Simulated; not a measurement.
A computed series for HgTe: carrier doping

Base system: HgTe (space group P3_121, No. 152; a = 4.7482 Å, c = 10.4052 Å; a cell from a computed database, its experimental status unchecked; made of chains).

Carriers are added at fixed cell with a uniform background; the Fermi–Dirac width is that of 300 K.

Levels (PAW, earlier PAW set): PBE (420 eV, spin-orbit coupling left out); r2SCAN (500 eV, without spin-orbit coupling).

The base cell above is that of PBE; each level relaxes its own structures.

| case | gap between the host's bands, PBE | gap between the host's bands, r2SCAN |
|---|---|---|
| electrons 2.0×10^21 cm⁻³ | zero | … |
| electrons 3.0×10^21 cm⁻³ | zero | 0.68 eV |
| electrons 5.0×10^21 cm⁻³ | 0.13 eV | … |
| holes 2.0×10^21 cm⁻³ | 0.65 eV | 0.94 eV |
| holes 3.0×10^21 cm⁻³ | 0.67 eV | 0.94 eV |
| holes 5.0×10^21 cm⁻³ | 0.69 eV | … |

Task: What belongs in the blanks?

Result: 
- electrons 2.0×10^21 cm⁻³, gap between the host's bands, r2SCAN: 0.85 eV
- electrons 5.0×10^21 cm⁻³, gap between the host's bands, r2SCAN: 0.22 eV
- holes 5.0×10^21 cm⁻³, gap between the host's bands, r2SCAN: 0.95 eV

PBE lies below r2SCAN in every row, by 0.10 eV to 0.85 eV. They disagree on the order of electrons 5.0×10^21 cm⁻³ and electrons 2.0×10^21 cm⁻³ and of 1 more pair.

Charged cell with a jellium background: band edges are those of the host's band count, energies are not comparable with the neutral cell, and many-body gap narrowing is missing. Spin-orbit coupling, missing from the scalar runs, can matter with Hg and Te. Stability against distortions was not tested. All final runs are without spin polarisation. No dispersion term is included, though the crystal is made of layers, chains or molecules, so its spacings can come out too wide. Gaps under 0.05 eV, about the width of the smearing, are given as zero. This is not the structure that HgTe has at room temperature and ambient pressure.
